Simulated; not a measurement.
Cells marked so need not be the phases stable at ambient conditions, and some may be hypothetical.

By PBEsol, each system below comes out a metal.

G/A = (e²/h) × open channels of both spins per area, as a mean over 0.1 eV about the Fermi level, without spin-orbit coupling, for the cells as given.

A. Co (Fm-3m, fcc (Cu type), not sure to be the ambient phase, 1 atom a cell, 10.8 Å³ an atom, -9 GPa at this level), current normal to (001), imposed ferromagnetic order
B. Ir (Fm-3m, fcc (Cu type), 1 atom a cell, 14.3 Å³ an atom, -7 GPa at this level), current normal to (001)
C. TaN (P-62m, not sure to be the ambient phase, 6 atoms a cell, 11.4 Å³ an atom, -6 GPa at this level), current normal to (100)

Q: Rank these by ballistic conductance per area (highest first), as PBEsol gives it.

A: B (2.0 × 10¹⁵ S/m²), A (1.7 × 10¹⁵ S/m²), C (0.20 × 10¹⁵ S/m²)
